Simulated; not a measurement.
A structure of Pt-slab on Ru-slab (a run towards one local minimum of the spacing) (layers strained to one cell) off equilibrium:

```yaml
crystal:
  lattice:
    - [2.66752, 0.00000, 0.00000]
    - [-1.33376, 2.31014, 0.00000]
    - [0.00000, 0.00000, 33.46200]
  atoms:
    - { symbol: Ru, position: [0.33333, 0.66667, 0.26896] }
    - { symbol: Ru, position: [0.66667, 0.33333, 0.33277] }
    - { symbol: Ru, position: [0.33333, 0.66667, 0.39657] }
    - { symbol: Ru, position: [0.66667, 0.33333, 0.46037] }
    - { symbol: Pt, position: [0.33333, 0.66667, 0.52761] }
    - { symbol: Pt, position: [0.00000, 0.00000, 0.59542] }
    - { symbol: Pt, position: [0.66667, 0.33333, 0.66323] }
    - { symbol: Pt, position: [0.33333, 0.66667, 0.73104] }
```

Computed with PBE+D3(BJ) (plane waves to 420 eV, PAW). No spin–orbit coupling; the runs are not spin-polarised. Its k-point mesh 18×18×1, Fermi–Dirac width 0.05 eV. A dipole correction is on.

Question: What forces act on the atoms (eV/Å, in the order given)?

Answer: 
| atom | Fx | Fy | Fz |
|---|---|---|---|
| Ru1 | 0.000 | 0.000 | 0.374 |
| Ru2 | 0.000 | 0.000 | -0.354 |
| Ru3 | 0.000 | 0.000 | 0.164 |
| Ru4 | 0.000 | 0.000 | -0.265 |
| Pt5 | 0.000 | 0.000 | -0.824 |
| Pt6 | 0.000 | 0.000 | 0.026 |
| Pt7 | 0.000 | 0.000 | -0.186 |
| Pt8 | 0.000 | 0.000 | 1.065 |
